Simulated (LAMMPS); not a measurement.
One boundary with several potentials: a symmetric tilt boundary about [1-10] in Ni (fcc), boundary plane (776) of one grain on (-7-76) of the other, Σ67.

Models:
- EAM-type CuNi.eam.alloy: classical force field (static), pair style eam/alloy, file CuNi.eam.alloy (LAMMPS); Onat and Durukanoglu, J Phys Cond Matt, 26, 035404 (2014)
- EAM-type NiAlH_jea.eam.alloy: classical force field (static), pair style eam/alloy, file NiAlH_jea.eam.alloy (LAMMPS); Moody and Baskes, Modell Sim Mater Sci Eng, 3, 289-307 (1995)
- EAM-type universal-3 set of Foiles, Baskes and Daw: classical force field (static), pair style eam, the elements' _u3.eam files (universal-3 set of Foiles, Baskes and Daw) (LAMMPS); Foiles et al, Phys Rev B, 33, 7983 (1986)

```
potential                                               energy  excess volume  lattice constant
--------------------------------------------------  ----------  -------------  ----------------
EAM-type CuNi.eam.alloy                             0.616 J/m²         0.17 Å           3.520 Å
EAM-type NiAlH_jea.eam.alloy                        0.547 J/m²         0.29 Å           3.520 Å
EAM-type universal-3 set of Foiles, Baskes and Daw  0.359 J/m²         0.50 Å           3.520 Å
```

Caution (row EAM-type universal-3 set of Foiles, Baskes and Daw): the lowest energy was reached by under three starts, so a lower structure may have been missed.
